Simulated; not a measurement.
We look at the energy of one form of TaN over another. The value is E(A) − E(B), in meV per atom.

A: TaN (P-62m), 6 atoms in the cell; metallic (partly filled levels) with PBE, k-point mesh 12×12×12 on the run's own vectors.
```
TaN
1.0
    0.00000     0.00000     2.92255
    5.22601     0.00000     0.00000
   -2.61301     4.52586     0.00000
Ta N
3 3
Direct
  0.50000   0.33333   0.66667
  0.50000   0.66667   0.33333
  0.00000   0.00000   0.00000
  0.00000   0.39249   0.00000
  0.00000   0.60751   0.60751
  0.00000   0.00000   0.39249
```

B: TaN (rock salt, Fm-3m), 2 atoms in the cell; metallic (partly filled levels) with PBE, k-point mesh 14×14×14 on the run's own vectors.
```cif
data_NTa
_chemical_formula_sum 'Ta1 N1'
_space_group_name_H-M_alt 'P 1'
_space_group_IT_number 1
_cell_length_a 3.12346
_cell_length_b 3.12346
_cell_length_c 3.12346
_cell_angle_alpha 60.000
_cell_angle_beta 60.000
_cell_angle_gamma 60.000
loop_
_space_group_symop_operation_xyz
  'x, y, z'
loop_
_atom_site_label
_atom_site_type_symbol
_atom_site_fract_x
_atom_site_fract_y
_atom_site_fract_z
_atom_site_occupancy
Ta1 Ta 0.50000 0.50000 0.50000 1
N1 N 0.00000 0.00000 0.00000 1
```

Plane-wave PAW calculations with the program, its default PAW set, cutoff 420 eV. The structures are at rest with PBE. Neutral cells; Fermi-Dirac smearing of at most 0.05 eV in the solids, energies taken to zero width. A dispersion term (D3(BJ), or D4 for r2SCAN) was computed beside these levels and is taken off wherever the name lacks it. Space groups of crystals are read within 0.01 Å. No zero-point or thermal terms. No structure search was made; lower ones may exist. Spin-orbit coupling is left out. No phonons were computed, so the higher form may be unstable once its symmetry is let go.

Problem. What value does PBE give?

Solution. -337 meV/atom for A less B, so TaN (P-62m) (A) lies lower.
